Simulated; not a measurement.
A relaxation of the atoms of TaC (I4mm, 2 atoms in the cell) with the program.

Level of theory: PBEsol, default PAW files made with PBE (plane waves).

The change in words: one atom moved by 0.15 angstrom; relax: default → atoms; relax.f_tol: default → 0.005 eV/Å. Reference geometry:
```xyz
2
Lattice="0.0000 2.2189 2.2189 2.2189 0.0000 2.2189 2.2189 2.2189 0.0000" Properties=species:S:1:pos:R:3 pbc="T T T"
Ta     0.0000     0.0000     0.0000
C      2.2189     2.2189     2.2189
```

Reference input (self-consistent single point, DFT, PBEsol, plane waves, default PAW files made with PBE): basis.ecutwfc = 420 eV; kpoints.mp_grid.grid = 13 13 13; hamiltonian.xc = pbesol; hamiltonian.pseudopotentials = {kind: paw} (the program's default PAW files); scf.occupations.method = gaussian; scf.occupations.width = 0.1 eV. This run's input differs from it in these lines:

```diff
@@ -7,3 +7,3 @@
   atoms:
-    - { symbol: Ta, position: [0.000000, 0.000000, 0.000000] }
+    - { symbol: Ta, position: [0.033801, 0.033801, -0.033801] }
     - { symbol: C, position: [0.500000, 0.500000, 0.500000] }
@@ -18,2 +18,4 @@
   occupations: { method: gaussian, width: 0.1 }
+relax:
+  f_tol: 0.005
 output:
```

Output (repeated stretches shortened):

```
   [... SCF lines of the steps left out ...]
relax step   1: F+E_penalty+E_count = -10054.39841523 eV  Δ(F+E_penalty+E_count) = +0.000e0 eV  max|allowed force component| = 2.051e0 eV/Å  Δτ_max = 0.0000 Å  (6 SCF iters, dr2 threshold 6.25e-7 eV, accepted)
relax step   2: F+E_penalty+E_count = -10054.52440901 eV  Δ(F+E_penalty+E_count) = -1.260e-1 eV  max|allowed force component| = 8.257e-1 eV/Å  Δτ_max = 0.0442 Å  (6 SCF iters, dr2 threshold 1.00e-4 eV, accepted)
relax step   3: F+E_penalty+E_count = -10054.54984740 eV  Δ(F+E_penalty+E_count) = -2.544e-2 eV  max|allowed force component| = 1.041e-3 eV/Å  Δτ_max = 0.0308 Å  (6 SCF iters, dr2 threshold 4.26e-5 eV, accepted)
relax step   4: F+E_penalty+E_count = -10054.54984740 eV  Δ(F+E_penalty+E_count) = -1.637e-11 eV  max|allowed force component| = 1.042e-3 eV/Å  Δτ_max = 0.0000 Å  (6 SCF iters, accepted)
the relaxation is at rest under the 8 symmetry operations that the run kept from its start: a minimum is not shown …
Stability not checked: this state was not tested for a lower state beside it, because too few of the mixer's solves of this state at the end of the SCF gave a …
Free energy (F): -10054.549847 eV
Internal energy: -10054.547526 eV  (E = F + TS)
E sigma→0 (E₀):  -10054.548687 eV
Entropy (-TS):   -0.002322 eV (-1.161 meV/atom)
Fermi energy:    20.114272 eV
--- Forces (eV/Å), atoms counted from 1 ---
  atom   1  Ta    -0.00000000     0.00000000    -0.00104184
   [... lines left out ...]
--- Relaxed structure (4 steps of the walk, 4 accepted, 0 SCFs on fresh bases) ---
  F+E_penalty+E_count = -10054.54984740 eV   max|allowed force component| = 1.042e-3 eV/Å
  atoms:
    - { symbol: Ta, position: [0.01690931241314577, 0.01690931241314577, -0.01690931241314577] }
    - { symbol: C, position: [0.5168916875868542, 0.5168916875868542, 0.4831083124131458] }
```

The run converged.  The full log also holds: “iter 4 did not close the SCF: its close was put off for the readings that it lacked (scf_convergence_deferred on its scf_iter line)”. The full log also holds: “iter 2 did not close the SCF: its close was put off for the readings that it lacked (scf_convergence_deferred on its scf_iter line)”.

Summary of the result:
```
Property                                                  Value
-----------------------------------------------  --------------
Free energy E − TS (on the zero of these files)  -10054.5498 eV
Fermi level (on the code's own zero)                   20.11 eV
Pressure                                               0.45 GPa
Largest force (vector length)                        0.001 eV/Å
Relaxation steps                                              4
```

The starting cell has typed, rounded lattice constants, without a prior relaxation at this level. Its lattice was rescaled by up to half a per cent. For this run, on top of that: one atom moved by 0.15 angstrom. Spin polarisation is off. The relaxation keeps the symmetry of its start, so its end need not be a minimum. The program's pressure includes its estimate of the finite-basis (Pulay) stress.

Keys are those of the program.
